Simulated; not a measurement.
A structure of C54 TiSi2 (1 0 0) on germanium (0 0 1), P on 2 of 2 substrate sites at each interface (film strained to the substrate, started from cuts of the bulks and a machine-learned relaxation) off equilibrium:

```xyz
48
Lattice="5.7600 0.0000 0.0297 0.0000 5.7600 0.0055 1.3520 1.2268 28.0528" Properties=species:S:1:pos:R:3 pbc="T T T"
Ge     6.1673     5.6674     2.2681
Ge     3.3897     2.9005     2.2750
P      1.8765     1.4697     1.0624
P      5.2405     3.8254     1.0066
Ge     3.1107     5.7678     5.1956
Ge     6.0068     2.8631     5.1457
Ge     4.6548     1.3172     3.7184
Ge     1.8234     4.2542     3.7084
Ge     5.8779     5.7408     8.0872
Ge     3.0177     2.8773     8.0683
Ge     1.5902     1.4216     6.6193
Ge     4.5050     4.2667     6.6059
Ge     3.0578     5.6886    10.9994
Ge     5.9805     2.7699    10.9836
Ge     4.4388     1.4197     9.5373
Ge     1.5715     4.3088     9.5229
Ge     6.0103     5.6530    13.9010
Ge     3.2058     2.8030    13.8820
Ge     1.6847     1.3844    12.4625
Ge     4.5820     4.2506    12.4010
P      2.6235     6.2127    16.6307
P      5.9296     2.9777    16.4684
Ge     4.5575     1.3049    15.3880
Ge     1.8225     4.3296    15.2956
Si     3.0813     2.9508    19.3658
Si     1.3013     4.9368    19.7651
Si     4.3635     4.7448    20.9730
Si     6.2463     2.9449    20.8577
Si     6.1557     5.9429    22.1824
Si     4.3712     1.9834    22.1435
Si     1.3354     1.7921    18.0865
Si     3.3424     5.4346    18.6241
Si     3.3322     2.9853    24.7831
Si     1.4274     4.7786    24.7229
Si     4.1167     4.9341    25.9590
Si     6.0647     2.9952    26.0057
Si     5.9323     6.0397    27.1557
Si     4.1831     1.9825    27.2052
Si     1.4510     2.0168    23.4872
Si     3.1889     5.9373    23.4428
Ti     5.1955     1.0266    19.6807
Ti     2.4046     1.0709    20.9099
Ti     2.3420     3.9380    22.1803
Ti     5.2594     3.8292    18.5563
Ti     5.2016     6.7994    24.6348
Ti     2.2318     6.8249    25.9178
Ti     2.2010     3.9673    27.2685
Ti     5.2124     3.9529    23.4631
```

The numbers are results of PBE (plane waves to 420 eV, PAW), not measurements. Scalar-relativistic, without spin–orbit coupling; the runs are not spin-polarised. Its k-point mesh 5×5×1, Fermi–Dirac width 0.05 eV.

Problem. What forces act on the atoms (eV/Å, in the order given), and what is the pressure?

Solution. 
```tsv
atom	Fx	Fy	Fz
Ge1	0.078	-0.104	0.261
Ge2	-0.170	-0.327	0.439
P3	0.291	-0.064	-0.240
P4	-0.531	0.549	-0.216
Ge5	0.008	-0.069	0.061
Ge6	0.106	-0.064	-0.077
Ge7	-0.083	0.154	0.063
Ge8	0.009	0.144	0.148
Ge9	0.138	-0.081	0.004
Ge10	0.090	-0.067	0.017
Ge11	0.217	-0.069	0.085
Ge12	0.051	0.070	0.061
Ge13	0.145	-0.103	-0.069
Ge14	0.060	0.076	-0.074
Ge15	0.074	-0.023	-0.011
Ge16	0.079	-0.008	-0.035
Ge17	0.065	-0.113	-0.153
Ge18	0.179	-0.052	-0.149
Ge19	-0.255	0.216	0.064
Ge20	-0.123	0.089	0.056
P21	-0.028	0.064	0.061
P22	0.285	0.035	-0.731
Ge23	-0.039	0.332	-0.149
Ge24	-0.702	-0.086	-0.091
Si25	0.735	0.052	0.082
Si26	0.082	0.331	0.145
Si27	0.054	0.281	0.277
Si28	-0.156	-0.127	0.312
Si29	0.143	-0.482	0.146
Si30	-0.542	0.192	0.138
Si31	-0.297	-0.100	0.146
Si32	-0.119	-0.277	0.351
Si33	-0.182	-0.244	-0.367
Si34	-0.421	0.428	-0.286
Si35	0.068	0.219	-0.042
Si36	0.169	-0.179	-0.064
Si37	0.214	-0.345	0.039
Si38	0.019	0.164	-0.003
Si39	-0.405	0.234	-0.138
Si40	0.493	-0.305	-0.103
Ti41	-0.172	0.177	0.417
Ti42	-0.297	-0.629	0.171
Ti43	0.049	-0.100	-0.174
Ti44	0.306	0.349	0.388
Ti45	0.098	-0.125	0.158
Ti46	0.088	-0.002	-0.524
Ti47	0.112	0.013	-0.517
Ti48	0.016	-0.024	0.123
```

Pressure: 2.31 GPa.
